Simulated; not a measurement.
Functionals compared on OH on the 1x1 (111) surface of fcc Ag, one in a 2x2 cell, started at the site 'bridge Ag-Ag (span 2.9 Å)', in the program (plane waves, PAW). The structure was relaxed with PBE; the other rows are single points on it, each with its references at the same level. Cutoff 420 eV (500 eV for r2SCAN).

Slab: 18 atoms, 7.1 Å thick at the start under the adsorbate (thin: gaps and levels are the slab's own); k 6x6x1, smearing 0.1 eV, dipole-corrected; 8 atoms held, the rest relaxed; symmetry of the start imposed; spin-polarised, no spin-orbit, no U, no dispersion correction. The starting moment vanished. At the end it is bonded to 3 Ag. In PBE this state lies 0.03 eV over the lowest of the starts that converged ('top Ag'). These notes are the PBE run's. r2SCAN: The program's check for a lower electronic state was not made. Adsorption energies are against H2O(g) − ½ H2(g). A negative adsorption energy means that the adsorbate is more stable on the surface than in its reference.

```
functional  adsorption energy (eV)  work function of the top face (eV)  change of the work function (eV)  magnetic moment of the cell (μB)  rough cost of the single point
----------  ----------------------  ----------------------------------  --------------------------------  --------------------------------  ------------------------------
PBE                           0.73                                3.96                             -0.48                              0.00                               –
RPBE                          0.91                                3.81                             -0.43                              0.00  around 13 core-minutes (rough)
r2SCAN                        0.43                                3.93                             -0.47                              0.00    very roughly 22 core-minutes
```

The program is a quantum-chemistry and plane-wave code.
